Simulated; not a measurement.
## IrO2: Os on a Ir site, symmetric start

Consider a 12-atom supercell of IrO2 in the rutile structure (space group P4_2/mnm, No. 136; a = 4.488 Å, c = 3.161 Å) at its relaxed geometry.

Modification: a neutral Os on a Ir site, symmetric start, atoms relaxed at fixed cell.

Calculations: plane-wave PAW DFT at the r2SCAN level (unnamed code 500 eV), no spin-orbit coupling. k-mesh 8×8×8 (Γ-centred); smearing 0.05 eV (Fermi–Dirac).

The pressure goes from zero to 0.4 GPa and the mean distance from the defect site to its nearest host atoms shrinks by 3 pm (196 pm → 193 pm).

Final structure:

```
OsIr3O8
1.0
    4.48769     0.00000    -3.16146
    0.00000     4.48769    -3.16146
    0.00000     4.48769     3.16146
Os Ir O
1 3 8
Cartesian
  0.00000   0.00000   0.00000
  0.00000   4.48769   0.00000
  2.24385   6.73154  -1.57844
  2.24385   2.24385  -1.58301
  1.36409   1.36409   0.00000
  1.38306   5.87075   0.00000
  3.63763   5.33775  -1.56222
  3.63763   5.33775  -4.76070
  0.85006   3.63763   1.59924
  0.85006   3.63763  -1.59924
  3.12360   3.12360   0.00000
  3.10464   3.10464  -3.16146
```

Cost of the whole job for the changed cell (relaxation, final SCF and bands): very roughly 12 core-minutes.

In so small a cell the defect repeats every few ångströms: this is an ordered compound, not a dilute defect. The defect started on the symmetric site and kept its symmetry, so it may sit on a saddle. No Hubbard U is applied, and correlation can decide whether such a compound is a metal. All final runs are without spin polarisation. The defect cell is not spin-polarised.
